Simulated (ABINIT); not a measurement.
**Worked example: self-consistent single point of AlCr2C (P6_3/mmc, 8 atoms in the cell) in ABINIT**

Level of theory: PBE, norm-conserving pseudopotentials (PseudoDojo nc-sr-05 PBE standard) (plane waves; ABINIT).

Input:

```
# AlCr2C, PseudoDojo nc-sr-05 PBE standard
pp_dirpath "./"
pseudos "Al.upf, Cr.upf, C.upf"
acell 3*1.0
rprim
         5.2585855032    0.0000001711    0.0000000000
        -2.6292928998    4.5540685482    0.0000000000
         0.0000000000    0.0000000000   23.4559401733
natom 8
ntypat 3
znucl 13 24 6
typat 1 1 2 2 2 2 3 3
xcart
         1.3913617788    0.8033031579    3.1030872500
        -0.0000000523    1.6066062252    9.3092617500
        -0.0000000523    1.6066062252    5.1503800941
         1.3913617788    0.8033031579    7.2619689059
         1.3913617788    0.8033031579   11.3565545941
        -0.0000000523    1.6066062252    1.0557944059
         0.0000000000    0.0000000000    6.2061745000
         0.0000000000    0.0000000000    0.0000000000
      Angstrom
ecut 1279 eV
ixc 11
occopt 3
tsmear 0.136 eV
nband 45
kptopt 1
ngkpt 9 9 2
nshiftk 1
shiftk 0 0 0
nstep 60
toldfe 1.0e-09
prtwf 0
prtden 0
prtvol 1
```

Output (repeated stretches shortened):

```
 Symmetries : space group P6_3/m m c (#194); Bravais hP (primitive hexag.)

 -outvars: echo values of preprocessed input variables --------
            acell      1.0000000000E+00  1.0000000000E+00  1.0000000000E+00 Bohr
             ecut      4.70023872E+01 Hartree
              ixc          11
         kptrlatt        9    0    0      0    9    0      0    0    2
          kptrlen      4.69118803E+01
            natom           8
            nband          45
            ngfft          36      36     150
             nkpt          24
            nstep          60
             nsym          24
           ntypat           3
           occopt           3
            rprim      5.2585855032E+00  1.7110000000E-07  0.0000000000E+00
                      -2.6292928998E+00  4.5540685482E+00  0.0000000000E+00
                       0.0000000000E+00  0.0000000000E+00  2.3455940173E+01
          spgroup         194
           toldfe      1.00000000E-09 Hartree
           tsmear      4.99790825E-03 Hartree
            typat      1  1  2  2  2  2  3  3
             xred      6.6666666885E-01  3.3333333551E-01  2.5000000218E-01
                       3.3333333551E-01  6.6666666884E-01  7.5000000218E-01
                       3.3333333551E-01  6.6666666884E-01  4.1494000291E-01
                       6.6666666885E-01  3.3333333551E-01  5.8506000146E-01
                       6.6666666885E-01  3.3333333551E-01  9.1494000291E-01
                       3.3333333551E-01  6.6666666884E-01  8.5060001461E-02
                       2.1786292955E-09  2.1772166662E-09  5.0000000218E-01
                       2.1786292955E-09  2.1772166662E-09  2.1848831355E-09
            znucl       13.00000   24.00000    6.00000

== DATASET  1 ==================================================================

 Exchange-correlation functional for the present dataset will be:
  GGA: Perdew-Burke-Ernzerhof functional - ixc=11
 Citation for XC functional:
  J.P.Perdew, K.Burke, M.Ernzerhof, PRL 77, 3865 (1996)

 Real(R)+Recip(G) space primitive vectors, cartesian coordinates (Bohr,Bohr^-1):
 R(1)=  5.2585855  0.0000002  0.0000000  G(1)=  0.1901652  0.1097919  0.0000000
 R(2)= -2.6292929  4.5540685  0.0000000  G(2)= -0.0000000  0.2195839  0.0000000
 R(3)=  0.0000000  0.0000000 23.4559402  G(3)=  0.0000000  0.0000000  0.0426331
 Unit cell volume ucvol=  5.6172190E+02 bohr^3
 Angles (23,13,12)=  9.00000000E+01  9.00000000E+01  1.20000000E+02 degrees

 getcut: wavevector=  0.0000  0.0000  0.0000  ngfft=  36  36 150
         ecut(hartree)=     47.002   => boxcut(ratio)=   2.07211

12 -101130 2 -1 1876                          pspcod,pspxc,lmax,lloc,mmax
     nproj     2     2     2

12 -101130 2 -1 1638                          pspcod,pspxc,lmax,lloc,mmax
     nproj     2     2     2

12 -101130 1 -1 1248                          pspcod,pspxc,lmax,lloc,mmax
     nproj     2     2     0

   5.99003191E+03                                ecore*ucvol(ha*bohr**3)

_setup2: Arith. and geom. avg. npw (full set) are    8646.265    8646.230

--- !BeginCycle
solver: {iscf: 7, nstep: 60, nline: 4, wfoptalg: 0, }
tolerances: {toldfe: 1.00E-09, }
...

     iter   Etot(hartree)      deltaE(h)  residm     vres2
 ETOT  1  -368.96020457085    -3.690E+02 2.105E-01 1.711E+04
 ETOT  2  -348.63556450706     2.032E+01 4.565E-01 1.661E+05
 ETOT  3  -372.54932160293    -2.391E+01 5.591E-02 8.324E+02
 ETOT  4  -372.70780219571    -1.585E-01 3.526E-02 3.665E+02
 ETOT  5  -372.73967867475    -3.188E-02 6.480E-03 1.716E+01
 ETOT  6  -372.74239238789    -2.714E-03 9.322E-03 1.101E+00
   [... 6 lines left out ...]
 ETOT 13  -372.74275980379    -2.333E-08 1.167E-03 5.843E-05
 ETOT 14  -372.74275981334    -9.552E-09 5.934E-04 4.977E-06
 ETOT 15  -372.74275981572    -2.379E-09 8.892E-04 5.223E-06
 ETOT 16  -372.74275981662    -9.055E-10 4.992E-04 8.754E-07
 ETOT 17  -372.74275981692    -2.942E-10 6.160E-04 9.332E-09

 At SCF step   17, etot is converged :
  for the second time, diff in etot=  2.942E-10 < toldfe=  1.000E-09

 Cartesian components of stress tensor (hartree/bohr^3)
  sigma(1 1)= -5.32288780E-04  sigma(3 2)=  0.00000000E+00
  sigma(2 2)= -5.32288780E-04  sigma(3 1)=  0.00000000E+00
  sigma(3 3)= -6.04421195E-04  sigma(2 1)=  9.34106286E-14

 ----iterations are completed or convergence reached----

 reduced coordinates (array xred) for    8 atoms
       0.666666668845      0.333333335511      0.250000002185
       0.333333335512      0.666666668844      0.750000002185
       0.333333335512      0.666666668844      0.414940002909
       0.666666668845      0.333333335511      0.585060001461
       0.666666668845      0.333333335511      0.914940002909
       0.333333335512      0.666666668844      0.085060001461
       0.000000002179      0.000000002177      0.500000002185
       0.000000002179      0.000000002177      0.000000002185
 cartesian forces (eV/Angstrom) at end:
    1     -0.00000000000000     0.00000000000000     0.00000000000000
    2     -0.00000000000000     0.00000000000000     0.00000000000000
    3     -0.00000000000000     0.00000000000000    -0.58442249494817
    4     -0.00000000000000     0.00000000000000     0.58442249494817
    5     -0.00000000000000     0.00000000000000    -0.58442249494817
    6     -0.00000000000000     0.00000000000000     0.58442249494817
    7      0.00000000000000    -0.00000000000000     0.00000000000000
    8      0.00000000000000    -0.00000000000000     0.00000000000000
 frms,max,avg= 2.3858948E-01 5.8442249E-01   0.000E+00  0.000E+00  0.000E+00 e/A
 length scales=  1.000000000000  1.000000000000  1.000000000000 bohr
              =  0.529177208590  0.529177208590  0.529177208590 angstroms
 Fermi (or HOMO) energy (hartree) =   0.43876   Average Vxc (hartree)=  -0.47084
 Eigenvalues (hartree) for nkpt=  24  k points:
 kpt#   1, nband= 45, wtk=  0.00617, kpt=  0.0000  0.0000  0.0000 (reduced coord)
  -2.20499   -2.20498   -2.20255   -2.20255   -1.15825   -1.15817   -1.14842   -1.14842
  -1.14842   -1.14842   -1.14673   -1.14673   -1.14673   -1.14673   -1.14519   -1.14511
  -0.06812   -0.06404    0.07361    0.10345    0.15748    0.20097    0.28357    0.28357
   0.28365    0.28365    0.31638    0.34373    0.38156    0.39176    0.39633    0.39633
   0.39694    0.39694    0.43069    0.43069    0.43192    0.43192    0.46260    0.46260
   0.46456    0.46456    0.54752    0.56942    0.63535
      occupation numbers for kpt#   1
   2.00000    2.00000    2.00000    2.00000    2.00000    2.00000    2.00000    2.00000
   2.00000    2.00000    2.00000    2.00000    2.00000    2.00000    2.00000    2.00000
   2.00000    2.00000    2.00000    2.00000    2.00000    2.00000    2.00000    2.00000
   2.00000    2.00000    2.00000    2.00000    1.99998    1.99984    1.99959    1.99959
   1.99954    1.99954    1.66812    1.66812    1.59440    1.59440    0.01682    0.01682
   0.01140    0.01140    0.00000    0.00000    0.00000
 prteigrs : prtvol=0 or 1, do not print more k-points.

--- !EnergyTerms
comment             : Components of total free energy in Hartree
kinetic             :  1.64453802067116E+02
hartree             :  1.34704678268746E+02
xc                  : -5.95168281590717E+01
Ewald energy        : -2.15234063795843E+02
psp_core            :  1.06636965745567E+01
local_psp           : -3.82807874068068E+02
non_local_psp       : -2.49922739224872E+01
internal            : -3.72728863035052E+02
'-kT*entropy'       : -1.38967818675459E-02
total_energy        : -3.72742759816919E+02
total_energy_eV     : -1.01428463184140E+04
band_energy         : -3.49033464082072E+01
...

-Cartesian components of stress tensor (GPa)         [Pressure=  1.6368E+01 GPa]
- sigma(1 1)= -1.56604739E+01  sigma(3 2)=  0.00000000E+00
- sigma(2 2)= -1.56604739E+01  sigma(3 1)=  0.00000000E+00
- sigma(3 3)= -1.77826825E+01  sigma(2 1)=  2.74823511E-09

 Calculation completed.
```

The run converged in 17 iterations.

The starting cell comes from a database of computed structures (which also holds hypothetical and non-ambient phases and stackings), without a prior relaxation at this level. Its lattice was rescaled by a random factor within 2.5 % of one. Spin polarisation is off. With a pressure of about 16 GPa the cell is away from its equilibrium volume at this level.

Cost on one core of a shared machine: roughly 8 min.
